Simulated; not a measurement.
Structure of amorphous B₃₂N₃₀O₃ (periodic cell): The frame is taken from the quench, at a set temperature of 300 K (mean kinetic temperature of the stretch 396 K), run with the CHGNet potential and a short-range wall. O and N atoms were pushed apart under 1.9 Å during the dynamics, to hinder bonds among them. The volume is set by the preparation, not predicted. It is a model cell: composition and starting density were chosen by hand, and all elements were melted together. The stretch lasted under a few ps.

```xyz
65
Lattice="8.7761 0.0000 0.0000 0.0000 8.7761 0.0000 0.0000 0.0000 8.7761" Properties=species:S:1:pos:R:3 pbc="T T T"
B      5.3571     6.0299     0.8894
B      6.4755     8.4681     1.0828
B      4.9005     2.6330     1.8811
B      3.9914     2.2571     7.8297
B      2.4353     8.1335     2.6163
B      5.3654     8.3231     5.6149
B      3.0737     6.9647     0.3279
B      8.6371     3.2780     3.1080
B      5.8555     7.8880     7.9173
B      3.5105     4.0416     6.1651
B      0.2285     0.7271     3.1741
B      0.2124     7.7369     3.9546
B      2.6990     4.8783     3.8557
B      6.7244     2.7272     8.2827
B      2.2154     8.6343     7.8562
B      0.9172     7.2161     7.2812
B      5.3409     5.8427     5.6640
B      4.5278     0.4490     3.3358
B      1.8221     3.6790     7.8718
B      1.1233     3.7847     5.5294
B      3.2626     4.6113     0.9702
B      7.3885     1.7236     1.6683
B      0.9051     4.7027     1.6294
B      3.9215     7.0149     4.1057
B      6.8696     0.2725     3.7177
B      8.4287     4.7319     7.4115
B      0.3140     5.2264     3.8032
B      3.5523     0.5089     0.9564
B      4.6877     4.9557     2.5827
B      6.8489     4.2011     1.9688
B      7.9568     6.2474     5.6925
B      5.7206     3.9546     7.2182
N      8.1455     0.1453     4.2663
N      3.3051     0.8782     8.4147
N      8.2960     4.3426     2.0196
N      0.9768     8.2638     2.9010
N      1.8379     4.3593     0.5139
N      2.2073     7.1956     8.0285
N      3.0480     7.9245     1.2970
N      5.9752     7.3031     0.3695
N      6.7877     0.2369     2.2058
N      1.4894     5.1289     2.9634
N      0.1273     3.8754     4.4489
N      4.0034     5.8225     0.5419
N      5.5599     0.4885     4.3875
N      3.1201     3.2329     7.2989
N      4.2689     1.1855     2.1064
N      4.0642     3.7879     1.8622
N      5.9506     8.5262     6.8742
N      6.3638     2.8429     2.0962
N      3.4519     8.1553     3.6456
N      5.3343     2.6606     7.8398
N      5.9838     5.4679     2.1048
N      0.7888     3.9036     7.0022
N      2.5928     4.1794     5.0783
N      4.8680     4.5638     6.2326
N      8.7331     6.5086     4.5218
N      3.8055     5.6959     3.4659
N      4.6592     7.0489     5.3150
N      7.1111     4.1123     7.8203
N      8.6865     1.9257     2.3909
N      8.5860     6.1960     7.0902
O      1.0685     8.7140     6.9857
O      6.6800     5.8730     5.5252
O      7.2997     1.6207     0.2326
```

These are PBE, scalar-relativistic without spin-orbit coupling (plane waves to 420 eV, PAW) values and carry that method's errors. Sampling: one k-point at (1/4, 1/4, 1/4); Fermi-Dirac width 0.02 eV; no spin polarisation.

### Question
What static pressure (without the ions' kinetic part) does the frame have on this sampling and cutoff?

### Answer
0.12 GPa

### Question
Which atoms bear the largest forces, and how large is the r.m.s. force component?

### Answer
N51 (6.01 eV/Å along [-0.22, 0.90, -0.37]), N49 (4.59 eV/Å along [-0.04, 0.37, -0.93]), B24 (4.43 eV/Å along [0.40, -0.80, 0.46]), N39 (4.07 eV/Å along [-0.05, 0.73, 0.68]), N36 (3.85 eV/Å along [0.92, 0.22, -0.33]), N57 (3.37 eV/Å along [0.30, -0.90, -0.32]), B19 (3.30 eV/Å along [0.54, 0.30, 0.79]), N55 (3.28 eV/Å along [-0.82, -0.27, 0.50]). The r.m.s. component is 1.37 eV/Å.
